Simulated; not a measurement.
How the band gap of Al2O3 (C2/m, No. 12, 10 atoms in the cell; start mp-7048; this is θ-alumina, a metastable phase, while the stable phase, corundum, has another space group) moves with the method

No measured value is used here.

```csv
level (code),value (eV),cell (Å³/atom)
LDA,4.84,9.16
PBE,4.46,9.66
PBEsol,4.54,9.42
PBE-D3(BJ),4.63,9.47
PBE-D4,4.64,9.45
```

Computed values are for a static lattice.  LDA, PBE, PBEsol, PBE-D3(BJ), PBE-D4: the gap is read on the k mesh or supercell of the run alone and can be too large. LDA, PBE, PBEsol, PBE-D3(BJ), PBE-D4: the relaxation could not lower the start's symmetry, so the cell can be a saddle point above a distorted one. Each level is taken at its own relaxed cell. The program's density-functional and Hartree–Fock values are scalar-relativistic unless marked +SOC, with PAW data made under PBE.

A start named mp-… is a Materials Project structure.

The program is a first-principles code.
